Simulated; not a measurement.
The reference is ZnS (space group R3m, No. 160; a = 3.7838 Å, c = 27.8997 Å (hexagonal axes)).

Modification: a hydrostatic pressure of 0.3 GPa.

Levels (PAW): PBEsol (420 eV, scalar-relativistic without spin-orbit coupling); HSE06 (420 eV, spin-orbit coupling left out).

The geometry is relaxed with PBEsol.

- PBEsol lowest conduction level above the VBM at special points = Γ 2.15 eV; T 3.09 eV; L 3.18 eV

Q: Predict the lowest conduction level above the VBM at special points from HSE06.

A: The lowest conduction level above the VBM at special points changes from Γ 2.15 eV; T 3.09 eV; L 3.18 eV to Γ 3.53 eV; T 4.46 eV; L 4.42 eV.

Single points use the geometry relaxed with PBEsol. The levels and masses belong to the bands next to the band gap. Load acts through the strain it causes; cell and atoms are relaxed under it. No phonon test of stability was made. This is not the structure that ZnS has at room temperature and ambient pressure.
